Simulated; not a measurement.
Surface energy of the (221) surface of bcc Nb in its 1x1 cell, outermost plane spacing 0.55 Å in the ideal cut, worked from total energies, which count from the potentials' own zero.

Method: PBE (plane waves to 420 eV, PAW).

Set-up: 20 atoms, 10.5 Å thick at the start (thin: gaps and levels are the slab's own); mesh 9x6x1; 0.1 eV smearing; dipole correction on; all atoms relaxed; held to the part of the start's symmetry that mesh and held atoms allow; no spin, no spin-orbit, no U.

| quantity | value |
|---|---|
| slab, Nb20 | -91036.1337 eV |
| bulk cell, Nb, on the slab's in-plane mesh | -4552.2846 eV |
| area of one face | 32.886 Å² |

Q: What surface energy follows, as the mean over the slab's two faces?

A: the slab holds N = 20 bulk cells, so E(slab) − N·E(bulk) = 9.558 eV. Divided by 2A = 65.77 Å² this is 145.3 meV/Å², and with 1 eV/Å² = 16.02 J/m², γ = 2.33 J/m².
